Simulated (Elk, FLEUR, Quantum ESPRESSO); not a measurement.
# EuCd₃ (Fm-3m, 4 atoms in the cell) computed with different codes at matched settings

Self-consistent single point.

```xyz
4
Lattice="0.0000 3.6609 3.6609 3.6609 0.0000 3.6609 3.6609 3.6609 0.0000" Properties=species:S:1:pos:R:3 pbc="T T T"
Eu     0.0000     0.0000     0.0000
Cd     1.8304     1.8304     1.8304
Cd     5.4913     5.4913     5.4913
Cd     3.6609     3.6609     3.6609
```
Moments meant for the start (each program seeds them in its own way; μB, in the order of the atoms Eu Cd Cd Cd): 7.0 0.0 0.0 0.0.

All programs got the same cell, k-point mesh and kind of occupations, and the same starting moments (in Quantum ESPRESSO's words: occupations = smearing; smearing = fermi-dirac; degauss = 0.0036749 Ry; nspin = 2; K_POINTS = automatic 7 7 7 0 0 0); potentials, basis and cutoffs are each program's usual ones.

```json
[
 {"code": "Quantum ESPRESSO", "model": "PBEsol, SSSP 1.1.2 efficiency (PBE) pseudopotentials", "size of the net moment (μB/atom)": "1.74", "cutoff": "50 Ry"},
 {"code": "FLEUR", "model": "PBEsol, all-electron FLAPW (FLEUR), scalar-relativistic valence", "size of the net moment (μB/atom)": "1.75", "cutoff": "Kmax 3.8 1/bohr"},
 {"code": "Elk", "model": "PBEsol, all-electron FP-LAPW, Elk's shipped species files, APW+lo basis with extra local orbitals", "size of the net moment (μB/atom)": "1.76", "cutoff": "rgkmax 7.5"}
]
```

The size of the net moment runs from 1.74 μB/atom (Quantum ESPRESSO) to 1.76 μB/atom (Elk).

The starting cell comes from a database of computed structures (which also holds hypothetical and non-ambient phases and stackings), without a prior relaxation at this level. On Quantum ESPRESSO's run: Spin-orbit coupling is off. With one magnetic atom in the cell only a parallel order is possible. With U or open f shells several self-consistent states can exist. The f electrons are in the valence without U or exact exchange, which can misplace them near the Fermi level. Spin-orbit terms, which matter for f shells, are left out. In the base run, with a pressure of about -4 GPa the cell is away from its equilibrium volume at this level.

**Question.** Why do the programs differ, and what cannot be compared?

**Answer.** Differences of this kind can come from the potentials, where these differ, and from what each basis and cutoff leave unconverged. The valence holds different numbers of electrons (Quantum ESPRESSO 53, FLEUR 71). The zero of total energies and Fermi levels follows the potentials and each program's conventions, so they are not compared here. FLEUR and Elk treat all electrons, but the usual bases taken here (sphere radii, linearisation, local orbitals, empty states) were not tested for convergence, so the values are no reference for the others. Site moments depend on each program's spheres or projections; the total moment of the cell does not.

Left out of this page: unnamed code (with a known weakness of the program).
